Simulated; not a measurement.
System: AlN (model structure, started from the HgO type, Fm-3m, No. 225, 6 atoms in the cell; like a known high-pressure phase). Method: PBEsol (plane waves, PAW).

Run with plane-wave cutoff 520 eV, 12×12×4 k mesh (along the axes of the cell as run), Fermi–Dirac smearing 0.01 eV, scalar-relativistic PAW data made under PBE.

Cell (relaxed at this level):

```xyz
6
Lattice="2.8604 0.0000 0.0000 -1.4302 2.4772 0.0000 0.0000 0.0000 7.0068" Properties=species:S:1:pos:R:3 pbc="T T T"
Al     0.4768     0.8258     3.5034
Al     1.9069     0.0000     5.8390
Al    -0.9534     1.6514     1.1678
N      0.4767     0.8257     0.0000
N      1.9069     0.0000     2.3356
N     -0.9535     1.6515     4.6712
```

**Question.** Give the computed band gap and smallest direct gap on the k points sampled.

**Answer.** 
- band gap = 4.55 eV (indirect)
- smallest direct gap on the k points sampled = 5.63 eV

The computed numbers hold no vibrational or temperature effects.

It cost around 11 core-seconds (rough) of CPU time.

A model structure was made by putting elements into a prototype or built by hand; it is no filed structure, need not be a known phase, and can be a saddle point held by its symmetry.
